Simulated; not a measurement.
Results of PBE-D4 (plane waves, PAW) for MgO2H2 (P-3m1, No. 164).

Run with plane-wave cutoff 500 eV, 18×18×10 k mesh (along the axes of the cell as run), gaussian smearing 0.02 eV, scalar-relativistic PAW data made under PBE.

Cell (relaxed at this level):

```
MgH2O2
1.0
    3.16731     0.00000     0.00000
   -1.58365     2.74297     0.00000
    0.00000     0.00000     4.67348
Mg H O
1 2 2
Direct
  0.00000   0.00000   0.00000
  0.66667   0.33333   0.57018
  0.33333   0.66667   0.42982
  0.66667   0.33333   0.77741
  0.33333   0.66667   0.22259
```

### Question
Estimate the band gap that the calculation returns.

### Answer

band gap: 4.40 eV (on the SCF k mesh)

Note: a distance lies near a switch of the dispersion term, which can move the cell.

Static lattice: no zero-point or thermal effects.

Cost on a shared machine: about 90 core-seconds (a rough figure).
